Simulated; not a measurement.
This concerns the energy of the reaction as written. Reaction: 10 Ge (diamond) + C2H6 (gas) → cell A. Negative: the products are lower in energy.

Cell A: a slab of Ge (diamond, Fd-3m) cut along (111), 18 atoms, hexagonal cell of 4.07 Å (14.4 Å²), symmetry P3m1, 18.8 Å thick under 16 Å of vacuum, in-plane vectors held at the crystal's; planes from bottom to top: CH3 | Ge × 10 | CH3; added, foreign or displaced atoms, above the top plane and below the bottom plane: CH3 bound through C to 1 Ge at 2.00 Å; CH3 bound through C to 1 Ge at 2.01 Å; spin state with PBE: run without spin, k-point mesh 9×9×1.
```
CGe5H3
1.0
    4.07385     0.00000     0.00000
    2.03693     3.52806     0.00000
    0.00000     0.00000    34.88532
Ge C H
10 2 6
Direct
  0.00000   0.00000   0.41692
  0.66667   0.66667   0.51204
  0.00000   0.00000   0.70151
  0.33333   0.33333   0.32208
  0.33333   0.33333   0.60715
  0.66667   0.66667   0.29851
  0.00000   0.00000   0.48830
  0.66667   0.66667   0.58341
  0.33333   0.33333   0.39318
  0.33333   0.33333   0.67826
  0.00000   0.00000   0.75894
  0.66667   0.66667   0.24077
  0.29156   0.85422   0.76973
  0.85422   0.29156   0.76973
  0.85422   0.85422   0.76973
  0.52112   0.95777   0.22991
  0.95777   0.52112   0.22991
  0.52112   0.52112   0.22991
```

Reference: Ge (diamond, Fd-3m), 2 atoms in the cell, a perfect crystal on lattice vectors that match the other cells', k-point mesh 9×9×9 on the run's own vectors.

Reference: an isolated C2H6 molecule (singlet) in a box of 13 × 13 × 14 Å.

Computed with an electronic-structure code (plane waves, PAW), the program's default PAW set, cutoff 420 eV, 500 eV for r2SCAN. The structures are at rest with PBE, within the held lattices; other levels are single points on them. HSE06 runs on coarser k-point meshes, mended by the PBE difference between the two meshes. Neutral cells; Fermi-Dirac smearing of at most 0.05 eV in the solids, energies taken to zero width. The lattices are those relaxed with PBE, so at other levels the solids can be strained, which adds to the spread. A dispersion term (D3(BJ), or D4 for r2SCAN) was computed beside these levels and is taken off wherever the name lacks it. Nuclei at rest; no vibrational terms. The structures are the rest points that the relaxations reached, not proven lowest. No correction for cell size. The state moves with the level: A is free of partly filled levels with r2SCAN but metallic or partly filled with PBE. The state moves with the level: A is free of partly filled levels with HSE06 but metallic or partly filled with PBE. In cell A the top CH3 is staggered against the Ge–Ge bonds below it, but the bottom CH3 is eclipsed with those above it. Symmetry (P3m1) held it there, and the staggered form, which usually lies lower, wasn't tried, so the values may be somewhat too high. Less symmetric positions weren't tried either.

Task: Give the value at the level PBE.

Result: 0.77 eV, for 10 Ge (diamond) + C2H6 (gas) → cell A.

Task: How does the value move with the functional?

Result: 
| Level | value (eV) | less PBE |
|---|---|---|
| r2SCAN | 0.68 | -0.09 |
| HSE06 | 0.78 | 0.01 |

The levels span 0.10 eV, from r2SCAN (0.68) to HSE06 (0.78).

The program is a code for electronic structure.
